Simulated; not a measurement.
Start from TiAl (space group P4/mmm, No. 123; a = 2.8241 Å, c = 4.0748 Å; relaxed with 0.1 eV smearing). Axes: x, y, z lie along a, b, c of the conventional cell.

Level of theory: PBE, no spin-orbit coupling.

Strains are applied to the cell and any free atomic positions relax.

One change was made to it. Results:

The pressure (mean of the normal stresses, compression positive) goes from zero to 0.6 GPa; the energy is nearly the same.

Q: Which change produced these results?
A. uniaxial strain ε_xx = −0.50 %
B. uniaxial strain ε_xx = −1.50 %
C. uniaxial strain ε_xx = +0.50 %
D. uniaxial strain ε_xx = −2.50 %

A: A, uniaxial strain ε_xx = −0.50 %. For comparison, the pressure in the other runs: uniaxial strain ε_xx = −1.50 % gives 1.8 GPa; uniaxial strain ε_xx = −2.50 % gives 3.0 GPa; uniaxial strain ε_xx = +0.50 % gives -0.6 GPa.

No phonon test of stability was made. The final runs are not spin-polarised.
